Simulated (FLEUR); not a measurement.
```xyz
3
Lattice="0.0000 3.8360 3.8360 3.8360 0.0000 3.8360 3.8360 3.8360 0.0000" Properties=species:S:1:pos:R:3 pbc="T T T"
K      1.9180     1.9180     1.9180
K      5.7539     5.7539     5.7539
Se     0.0000     0.0000     0.0000
```

Computed with LDA (Vosko-Wilk-Nusair), all-electron FLAPW (FLEUR), scalar-relativistic valence with spin-orbit coupling in second variation (FLEUR).

The set-up and first iterations of a FLEUR log for K₂Se (Fm-3m, 3 atoms in the cell):

```
      Welcome to FLEUR        (www.flapw.de)
      MaX-Release 8.1          (www.max-centre.eu)

 ========== k-point set info ==========
 Selected k-point list: default-1
 k-point list type: mesh
 8 x 8 x 8
 Number of k points: 78

 ------------Calculation Setup---------------------------
           1           2           3           6          13          26          39          78
 Number of basis functions:          743
 Iteration:     1   Distance:       4.50257321 me/bohr^3
 Iteration:     2   Distance:       3.95885053 me/bohr^3
 Iteration:     3   Distance:       1.94922614 me/bohr^3
 Iteration:     4   Distance:       1.55598034 me/bohr^3
 Iteration:     5   Distance:       1.49637369 me/bohr^3
```

### Question
Will this run converge, and how will it end?

### Answer
The run converged in 47 iterations. Convergence of the loop says nothing yet on basis, mesh or lower states. It ends on: free energy E − TS -98735.0732 eV; top of the valence band (on the code's own zero) 0.98 eV; gap on the k-point mesh 1.82 eV. The log goes on:

```
   [... 38 lines left out ...]
 Iteration:    44   Distance:       0.00005866 me/bohr^3
 Iteration:    45   Distance:       0.00001310 me/bohr^3
 Iteration:    46   Distance:       0.00004159 me/bohr^3
 Iteration:    47   Distance:       0.00000628 me/bohr^3
 Run finished successfully
 Stop message:
   all done

[file out, last iteration]
             iter=     47
[...]
          total density-effective poten   -5.7948928462E+03
          total charge density-energy d   -1.4867644328E+02
 Updated energy parameters for spin:           1
[...]
 fermi energy and band-weighting factors:
   [... 11 lines left out ...]

[...]
FERMIE:
          first approx. to ef    (T=0)  :   0.035984 htr   (energy of the highest occ. eigenvalue)
          number of occ. states  (T=0)  :       2652
          first approx. to seigv (T=0)  : -52.188111 htr
          sum of weights of occ. states :  34.000000
          sum of semicore charge        :   0.000000 e
FERHIS:  Fermi-Energy by histogram:
          bandgap                     :   0.067036 htr
          charge neutrality (T=0)     :   0.000000    (zero if the highest occ. eigenvalue is "entirely" occupied)
          no eigenvalues within 8 tkb of ef reverts to the t=0 k method.
   [... lines left out ...]
 Direct bandgap for spin            1 :    7.2175935013145107E-002  Htr
 ---->    free energy=                     -3628.4470162240 htr
   [... lines left out ...]
                       FX_TOT= 0.000000 FY_TOT= 0.000000 FZ_TOT= 0.000000
 TOTAL FORCE FOR ATOM TYPE=  2  X=  0.000   Y=  0.000   Z=  0.000
                       FX_TOT= 0.000000 FY_TOT= 0.000000 FZ_TOT= 0.000000
No new postions, force convergence required= 0.00001; max force distance= 0.00000
---->    distance of charge densities for spin  1                 it=   47:     0.000006 me/bohr**3
GENERALIZED ANDERSON MIXING: alpha=   0.05000 History-length=4
     ******* it= 47  is completed********
```

The starting cell comes from a database of computed structures (which also holds hypothetical and non-ambient phases and stackings), without a prior relaxation at this level. Values depend on the basis (sphere radii, cutoffs, local orbitals), which need not be converged.

The run was DFT, LDA (Vosko-Wilk-Nusair), all-electron FLAPW (FLEUR), scalar-relativistic valence with spin-orbit coupling in second variation. Main settings of its input:

```
key                         value
--------------------  -----------
Kmax                   3.8 1/bohr
GmaxXC                13.3 1/bohr
xcFunctional                  vwn
jspins                          1
l_soc                           T
mode                         hist
fermiSmearingEnergy    0.0001 Htr
mesh (inpgen div1-3)        8 8 8
inpgen gamma flag            true
Gmax                  13.3 1/bohr
numbands                        0
maxIterBroyd                   15
```

These are the values that this program gave, and no reference: the default basis lacks the next d shell.
